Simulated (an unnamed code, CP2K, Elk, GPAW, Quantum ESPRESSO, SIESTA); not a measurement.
**Code comparison for MoTe₂ (P1, 6 atoms in the cell)**

Self-consistent single point, at a second geometry (atoms moved at random). First geometry:

```
MoTe2
1.0
    1.75824    -3.04536     0.00000
    1.75824     3.04536     0.00000
    0.00000     0.00000    13.94604
Te Mo
4 2
Direct
  0.33333   0.66667   0.87900
  0.66667   0.33333   0.37900
  0.66667   0.33333   0.12100
  0.33333   0.66667   0.62100
  0.33333   0.66667   0.25000
  0.66667   0.33333   0.75000
```

Second geometry:
```
MoTe2
1.0
    1.75824    -3.04536     0.00000
    1.75824     3.04536     0.00000
    0.00000     0.00000    13.94604
Te Mo
4 2
Cartesian
  1.73294   1.01809  12.29493
  1.78466  -1.06332   5.29533
  1.75809  -1.06868   1.70790
  1.73474   1.08306   8.65805
  1.76140   1.01162   3.48707
  1.77761  -0.98078  10.39485
```

Shared settings, as the unnamed code writes them: kpoints.mp_grid.grid = 6 6 2; scf.occupations.method = fermi_dirac; scf.occupations.width = 0.05 eV. Potentials and cutoffs stand in the table.

| code | model | ΔF from the first geometry (meV/atom) | pressure (GPa) | largest force (eV/Å) | gap on the mesh (eV) | cutoff |
|---|---|---|---|---|---|---|
| SIESTA | GGA PBE, numerical atomic orbitals DZP, PseudoDojo PBE standard norm-conserving potentials (rewritten from UPF to PSML) | 17.8 | 4.23 | 1.974 | 0.722 | grid 300 Ry |
| Elk | PBE, all-electron FP-LAPW, Elk's shipped species files, default APW+lo basis | 18.2 | – | – | 0.682 | default |
| CP2K | PBE, GPW, DZVP-MOLOPT-SR-GTH basis, GTH-PBE potentials (GTH_POTENTIALS) | 18.0 | 5.30 | 1.862 | 0.673 | grid 500 Ry |
| unnamed code | PBE, default PAW files | 18.2 | 3.11 | 1.798 | 0.685 | default |
| GPAW | PBE, GPAW PAW datasets PBE (gpaw-data 1.0.1) | 18.3 | 2.49 | 1.777 | 0.678 | 550 eV |
| Quantum ESPRESSO | PBE, PSlibrary PAW (PBE) pseudopotentials | 18.1 | 3.22 | 1.817 | 0.669 | 55 Ry |

Size of the force on each atom (eV/Å): Sizes of forces hide their directions.

| code | Te1 | Te2 | Te3 | Te4 | Mo5 | Mo6 |
|---|---|---|---|---|---|---|
| SIESTA | 0.533 | 0.724 | 1.022 | 1.497 | 0.788 | 1.974 |
| CP2K | 0.676 | 0.529 | 0.781 | 1.224 | 0.771 | 1.862 |
| unnamed code | 0.808 | 0.407 | 0.607 | 1.025 | 0.738 | 1.798 |
| GPAW | 0.859 | 0.377 | 0.549 | 0.955 | 0.728 | 1.777 |
| Quantum ESPRESSO | 0.771 | 0.434 | 0.653 | 1.080 | 0.743 | 1.817 |

A dash marks a value that a program does not give, or that is left out as unsure.

Gaps are read on the mesh.

On the unnamed code's run: spin-orbit coupling is off.

The spread over the programs that give each value: ΔF from the first geometry within 0.5 meV/atom; pressure within 2.81 GPa; largest force within 0.197 eV/Å; gap on the mesh within 0.053 eV.

SIESTA and CP2K use small atom-centred bases, whose incompleteness enters pressures, forces and empty levels differently from a plane-wave cutoff. Elk treats all electrons, but the usual bases taken here (sphere radii, linearisation, local orbitals, empty states) were not tested for convergence, so the values are no reference for the others. The unnamed code's pressure is given at a fixed set of plane waves, as the other plane-wave codes print theirs; with its correction for the finite basis it is 3.14 GPa. In the pressure, SIESTA (by 1.12) and CP2K (by 2.19) lie more than 1 GPa from the median of the plane-wave programs. In the force vectors, SIESTA (by 0.498) and CP2K (by 0.210) lie more than 0.08 eV/Å from the median of the plane-wave programs.

The starting cell has typed, rounded lattice constants, without a prior relaxation at this level. Its lattice was rescaled by a random factor within 2.5 % of one. For this run, on top of that: atoms moved at random.

Keys are those of the unnamed code.
